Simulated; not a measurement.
Run on Ca₂Pb (Fm-3m, 3 atoms in the cell): zone-centre phonon calculation.

Method of the run: LDA (PW92), default PAW files made with PBE (plane waves).

```
Ca2Pb
1.0
    0.00000     3.82058     3.82058
    3.82058     0.00000     3.82058
    3.82058     3.82058     0.00000
Ca Pb
2 1
Direct
  0.75000   0.75000   0.75000
  0.25000   0.25000   0.25000
  0.00000   0.00000   0.00000
```

Reference input (self-consistent single point, DFT, LDA (PW92), plane waves, default PAW files made with PBE): basis.ecutwfc = 420 eV; kpoints.mp_grid.grid = 6 6 6; hamiltonian.xc = lda; hamiltonian.pseudopotentials = {kind: paw} (the program's default PAW files); scf.occupations.method = fixed. This run's input differs from it in these lines:

```diff
@@ -18,6 +18,7 @@
   occupations: { method: fixed }
-output:
-  forces: true
-  eigenvalues: true
-  stress: true
+phonons:
+  method: dfpt
+  qmesh: [1, 1, 1]
+  dielectric: true
+  rigid_motions: translations
```

Output (repeated stretches shortened):

```
SCF iter   1: F=—  HF=-15149.286687 eV  |F-HF|=—  |Δ(HF+E_count)|=         —  Δρ=4.36e-3  dr2=1.41e-2  ethr=1.77e-3  ⟨swp⟩=4.7  Hψ=4012  notcnv=0  defer=64
all-band conjugate gradients solve this SCF's bands
preconditioner: auto → none
SCF iter   2: F=—  HF=-15149.284845 eV  |F-HF|=—  |Δ(HF+E_count)|=   1.84e-3  Δρ=1.75e-3  dr2=1.73e-3  ethr=4.15e-5  ⟨swp⟩=2.2  Hψ=1853  notcnv=0  defer=87
SCF iter   3: F=—  HF=-15149.285038 eV  |F-HF|=—  |Δ(HF+E_count)|=   1.92e-4  Δρ=5.59e-4  dr2=1.94e-4  ethr=5.10e-6  ⟨swp⟩=2.0  Hψ=1047  notcnv=0  defer=87
SCF iter   4: F=—  HF=-15149.285060 eV  |F-HF|=—  |Δ(HF+E_count)|=   2.21e-5  Δρ=7.47e-5  dr2=1.47e-5  ethr=5.71e-7  ⟨swp⟩=2.7  Hψ=1315  notcnv=0  defer=61
SCF iter   5: F=—  HF=-15149.285056 eV  |F-HF|=—  |Δ(HF+E_count)|=   3.91e-6  Δρ=1.59e-5  dr2=1.22e-7  ethr=4.33e-8  ⟨swp⟩=2.8  Hψ=1975  notcnv=0  defer=33
SCF iter   6: F=—  HF=-15149.285055 eV  |F-HF|=—  |Δ(HF+E_count)|=   8.47e-7  Δρ=3.66e-6  dr2=5.69e-9  ethr=3.60e-10  ⟨swp⟩=3.0  Hψ=1734  notcnv=0  defer=10
SCF iter   7: F=-15149.285055 eV  HF=-15149.285055 eV  |F-HF|=1.82e-12  |Δ(HF+E_count)|=   2.27e-9  Δρ=1.67e-7  dr2=2.11e-11  ethr=1.00e-12  ⟨swp⟩=10.3  Hψ=7249  notcnv=0
SCF 1 converged in 7 iterations: F = -15149.285055 eV  dr2 = 2.11e-11
DFPT response loops at Γ: preconditioner auto → Resta (q_TF=auto, 2.238 Å⁻¹)  ε∞=9.4 (no band partly filled) …
── the response to a field inside a basis, on 8×8×8 k-points: an SCF that follows is theirs, and a resumed run solves both again ──
Crystal: 3 atoms, lattice volume = 111.537 Å³
Bands: 18, of which v1, the nominal top of the filled ones, is band 17 counted from 1 (16 counted from 0)
k-points: 60
Initial density: handed on by an earlier stage of this run
Initial wavefunctions: pseudopotential atomic-orbital guess (no wavefunctions were taken with the density)
Eigensolver: Dense (60 Hₖ)
   [... lines left out ...]
WARN: field response: ε∞ stands inside a basis, on 8×8×8 points …
Free energy (F): -15149.285055 eV
Fermi energy:    5.503068 eV
   [... lines left out ...]
  largest difference from the sums on the solved wave vectors: F 6.64e-1 eV, S 9.22e-4 and C_V 2.58e-4 eV/K
  zero-point energy: 0.059625 eV/cell   skipped modes (ω ≤ 0): 3   left out of the sums: 1.21e-4 of the cell's modes …
```

The run's two self-consistent solutions (the second on the 8×8×8 mesh of the field response) took 11 iterations in all.

Summary of the result:
* **Free energy E − TS (on the zero of these files)**: -15149.2851 eV
* **Top of the valence band (on the code's own zero)**: 5.50 eV
* **Gap on the k-point mesh**: 0.68 eV
* **Zone-centre frequencies (cm⁻¹; negative means imaginary)**: 0, 0, 0, 113, 113, 113, 154, 154, 154
* **ε∞ at this k-point mesh, which may be far from converged in small-gap cells (xx, yy, zz)**: 13.3, 13.3, 13.3
* **Born charges at this mesh (mean of the diagonal, e)**: Ca 1.68, Ca 1.68, Pb -3.36

The starting cell comes from a database of computed structures, without a prior relaxation at this level. This cubic antifluorite cell is a hypothetical phase: the known Ca₂Pb is orthorhombic. Its lattice was rescaled by up to half a per cent. Spin-orbit coupling is off. The frequencies listed for the zone centre hold no LO-TO term. The zero-point energy in the log is interpolated from the zone centre alone, so it is not converged.

Cost on one core of a shared machine: roughly 2 min.

Keys are those of the program.
